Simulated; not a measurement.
Starting geometry of a relaxation of a model of amorphous Al28O44Ti, as a machine-learned potential (CHGNet) left it. It is a model cell: composition and starting density were chosen by hand, and all elements were melted together.

```xyz
73
Lattice="9.2948 0.0000 0.0000 0.0000 9.2948 0.0000 0.0000 0.0000 9.2948" Properties=species:S:1:pos:R:3 pbc="T T T"
Al     7.6170     6.2994     6.9437
Al     3.0532     1.6647     1.7708
Al     0.0155     1.8315     0.1151
Al     1.2438     5.4731     5.2880
Al     3.4838     6.7232     3.8376
Al     6.7134     6.2399     3.9581
Al     3.2015     6.5962     7.8016
Al     8.2057     8.3380     1.8022
Al     6.2809     2.0251     1.1805
Al     0.3108     8.1083     4.7600
Al     5.7437     6.5380     0.1943
Al     1.9673     4.8486     2.0045
Al     2.9590     7.8987     1.2704
Al     0.9125     1.0730     3.1528
Al     2.5507     8.9915     6.0440
Al     4.9012     3.9861     3.0822
Al     1.2360     4.2766     7.7706
Al     2.4561     1.7577     7.7825
Al     6.4863     3.6658     5.6828
Al     7.4647     8.8951     7.6529
Al     0.6574     8.2147     8.4511
Al     9.1788     2.2144     5.5486
Al     5.5278     8.8505     2.4138
Al     5.4061     8.2916     5.7387
Al     8.9522     5.4958     0.5684
Al     8.1086     3.6756     2.9841
Al     7.0795     3.9795     8.5745
Al     3.9567     3.6974     9.0676
O      4.6947     8.2792     4.0318
O      3.0364     3.5719     7.4648
O      8.7439     5.0453     8.0073
O      3.2588     1.9455     0.0230
O      8.9058     2.2998     3.7571
O      4.3083     5.5892     8.8276
O      3.5509     3.8070     1.8013
O      7.6690     2.5624     6.3237
O      6.5863     6.9678     5.5533
O      6.9493     7.4185     2.6677
O      8.8430     7.8130     6.9811
O      9.2634     8.8000     3.1243
O      7.0115     0.3653     1.5706
O      9.1103     6.4015     4.8469
O      4.8580     3.3339     4.8257
O      1.0538     3.6510     5.7331
O      2.5951     5.0080     4.2097
O      1.0493     1.8720     1.5234
O      4.8171     1.2456     2.0751
O      0.0548     4.7740     2.2730
O      6.6598     7.3773     8.2174
O      2.4731     2.1641     3.6454
O      2.5866     6.5148     2.2811
O      2.1250     7.6885     4.8337
O      0.7640     0.5697     5.2395
O      6.4207     3.2733     2.4701
O      7.9183     2.8118     0.4351
O      9.1018     7.3013     0.6252
O      5.0211     5.7149     3.4851
O      3.2461     1.3829     6.0976
O      7.3146     4.5878     4.3537
O      6.3369     0.2230     6.5166
O      2.2653     7.4944     9.0139
O      7.0311     5.3466     0.5742
O      1.4511     4.7844     0.2505
O      3.9313     7.8280     6.6810
O      2.4785     9.2875     2.1916
O      5.5982     3.0216     9.0588
O      6.4475     4.7982     7.0511
O      8.6822     0.2631     8.8211
O      4.7742     7.7930     1.1124
O      1.8521     5.8276     6.9377
O      1.7976     0.0741     7.6124
O      0.7897     2.4952     7.9689
Ti     2.9908     2.9938     5.1626
```

Method: PBE, scalar-relativistic without spin-orbit coupling (plane waves to 420 eV, PAW). Sampling: the zone centre alone; Fermi-Dirac width 0.02 eV; no spin polarisation. The cell is held.

Cut-offs for bonds: Al-Al 2.66 Å, Al-O 2.30 Å, Al-Ti 2.89 Å, O-O 1.58 Å, O-Ti 2.49 Å, Ti-Ti 3.12 Å. Two cations that share two anions don't count as bonded, nor two that share one unless they lie closer than Al-Al 2.59 Å, Al-Ti 2.81 Å, Ti-Ti 3.04 Å.

**Question.** What does the relaxation do?

**Answer.** The energy falls by 3 meV/atom in 10 steps, and the largest force component goes from 0.37 to 0.026 eV/Å. Self-consistency was reached. Stress components of up to 1.8 GPa stay. Mean coordination at one set of cut-offs (metal atoms count anions alone where O, N, F or Cl are present): Al 4.61 to 4.57, O 3.07 to 3.05, Ti 6.00 to 6.00.

**Question.** How do the atoms move (Å, apart from the cell's own change and a common shift)?

**Answer.** 
```csv
atom,dx,dy,dz
O45,0.23,0.07,0.34
Al10,0.13,0.02,-0.32
O40,0.02,0.13,-0.20
O39,-0.10,-0.12,0.17
O42,0.06,0.09,-0.17
Al1,-0.13,-0.01,0.15
O49,-0.12,-0.01,0.12
Al12,-0.02,-0.04,-0.16
O68,0.05,-0.05,0.13
O41,-0.10,-0.03,-0.11
Al11,-0.08,-0.05,0.11
O69,-0.06,-0.04,0.12
Ti73,0.07,0.11,0.05
O70,-0.09,0.08,0.06
Al8,-0.02,0.04,-0.13
Al20,-0.02,-0.04,0.12
O60,-0.01,-0.02,0.13
O50,-0.01,0.11,0.06
O44,-0.07,0.10,0.00
Al5,0.09,-0.06,0.06
O51,-0.02,-0.09,0.08
Al13,-0.05,-0.04,0.10
Al14,0.03,0.11,-0.02
O57,0.09,0.00,-0.08
O46,0.06,0.10,-0.02
Al4,0.02,0.11,0.01
O53,0.02,-0.01,-0.11
O30,-0.01,0.00,-0.11
O63,0.00,-0.03,-0.10
O71,-0.06,-0.06,-0.06
Al17,-0.05,-0.01,-0.09
O31,-0.07,-0.06,0.02
O55,-0.02,-0.06,-0.07
Al28,-0.02,-0.02,-0.09
O52,0.05,0.02,-0.07
O38,0.05,0.07,0.03
Al24,0.01,-0.02,0.09
Al6,0.06,0.05,0.03
O72,0.00,-0.05,-0.07
O29,0.06,-0.01,0.06
Al21,0.00,-0.08,0.01
Al18,0.00,-0.06,-0.05
O37,-0.01,-0.04,0.07
O61,0.00,0.00,0.07
O56,0.00,-0.07,0.01
O67,-0.05,-0.05,0.01
Al16,0.06,-0.01,-0.04
O48,0.03,-0.03,-0.06
O59,0.05,0.04,0.01
Al15,-0.03,0.01,-0.06
O54,0.06,-0.01,-0.02
O47,-0.01,0.04,0.05
O62,-0.04,-0.04,0.03
Al25,-0.05,-0.04,-0.02
O43,0.05,0.00,-0.03
Al26,0.03,0.04,0.03
O32,-0.01,0.01,-0.05
O36,0.00,-0.03,-0.04
Al27,-0.03,-0.04,0.00
Al2,0.03,0.03,-0.03
O33,0.03,0.04,-0.01
Al7,-0.03,0.02,0.03
O34,-0.04,-0.03,0.01
O65,0.02,0.04,0.02
O64,-0.04,-0.02,0.00
Al3,0.04,0.01,-0.02
Al19,0.03,0.01,-0.02
Al23,-0.02,0.01,0.04
O66,-0.03,-0.01,0.02
Al22,0.02,0.02,-0.01
O58,-0.02,-0.01,0.00
Al9,-0.01,-0.01,-0.01
O35,-0.01,-0.01,0.01
```
